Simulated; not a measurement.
**Generalised stacking-fault line: Sc (hcp), prismatic {11-20} plane, cut in the gap of 1.66 Å, slip along <0001>**

Level of theory: PBE (plane waves to 420 eV, PAW).

One fault in a tilted periodic cell of 10 layers (16.589 Å high, held); atoms relax along the normal alone, which with the held height raises the peaks somewhat. Slip vector 5.186 Å long. k-points: Γ-centred 7×8×3 mesh; occupations: Fermi-Dirac, 0.10 eV; spin polarisation not allowed. Spin-orbit coupling is left out.

(fraction of slip, γ (mJ/m²)): (0.000, 0); (0.056, 72); (0.111, 259); (0.167, 522); (0.222, 848); (0.278, 1205); (0.333, 1527); (0.389, 1767); (0.444, 1908); (0.500, 1954); (0.556, 1908); (0.611, 1767); (0.667, 1527); (0.722, 1205); (0.778, 848); (0.833, 522); (0.889, 259); (0.944, 72)

```json
{
 "highest_fault_energy_on_the_line": "1950 mJ/m² at 0.50 of the slip",
 "inner minima (faults that can rest on this line)": "none on the points computed",
 "steepest rise (ideal shear stress of rigid slip, from neighbouring points)": "12 GPa",
 "pressure_of_the_held_cell_at_the_peak": "1.92 GPa"
}
```
